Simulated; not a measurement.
Troubleshooting the program: a failed run on NbCd₃ (Pm-3m, 4 atoms in the cell). The aim is a self-consistent single point with DFT, r2SCAN, plane waves, default PAW files made with PBE.

Cell that was meant: a = 4.2150 Å, b = 4.2150 Å, c = 4.2150 Å, α = 90.00°, β = 90.00°, γ = 90.00°.

Part of the input:

Input:
```yaml
    - { symbol: Nb, position: [0.00000000, 0.00000000, 0.00000000] }
basis:
  ecutwfc: 500.0
hamiltonian:
  xc: r2scan
  pseudopotentials: { kind: paw }
scf:
```

Output (repeated stretches shortened):

```
Error: YAML parse error: missing field `kpoints`
```

From the messages shown, name the fault and mend the input.

The fault is no k-points given. The sampling of the Brillouin zone has to be given; no usable mesh follows from the cell alone here. To fix it, add the k-points. The program stopped before any SCF iteration.

The sound input it was made from differs as follows (other fixes are possible):
```diff
+kpoints:
+  mp_grid: { grid: [6, 6, 6] }
```

With that input, the run converged in 9 iterations: free energy E − TS (on the zero of these files) -29367.7252 eV; Fermi level (on the code's own zero) 16.91 eV; pressure 4.77 GPa (DFT, r2SCAN, plane waves, default PAW files made with PBE).

On the sound input: the starting cell comes from a database of published, mostly measured structures (it also holds non-ambient and calculated ones), without a prior relaxation at this level. Spin polarisation is off. With a pressure of about 5 GPa the cell is away from its equilibrium volume at this level. The program's pressure includes its estimate of the finite-basis (Pulay) stress.
